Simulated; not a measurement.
**Pt under a change: biaxial strain −0.31 %, plane normal [001], relaxed out of plane**

Consider Pt in the fcc (Cu type) structure (space group Fm-3m, No. 225; a = 3.972 Å; relaxed with 0.1 eV smearing). Axes: x, y, z lie along the cube axes.

Now apply this change: biaxial strain −0.31 %, plane normal [001], relaxed out of plane (Cartesian); in-plane vectors clamped, the third vector and the atoms free.

Calculations: PBE, spin-orbit coupling left out. Γ-centred 28×28×28 mesh, Fermi–Dirac width 0.1 eV.

* **Volume per atom**: 15.64 Å³ (base 15.67 Å³)
* **Space group**: I4/mmm (No. 139) (base Fm-3m (No. 225))
* **Energy relative to the base (free energy F)**: +0.2 meV/atom
* **Band gap**: zero (base zero)
* **Out-of-plane strain**: +0.44 %
* **Mean in-plane stress (compression positive)**: +0.7 GPa

Final structure (turned so that z lies along the plane normal):

```
Pt
1.0
    2.79996     0.00000     0.00000
    0.00000     2.79996     0.00000
    1.39998    -1.39998     1.99472
Pt
1
Direct
  0.00000   0.00000   0.00000
```

Whether these cells are dynamically stable was not tested. All final runs are without spin polarisation.
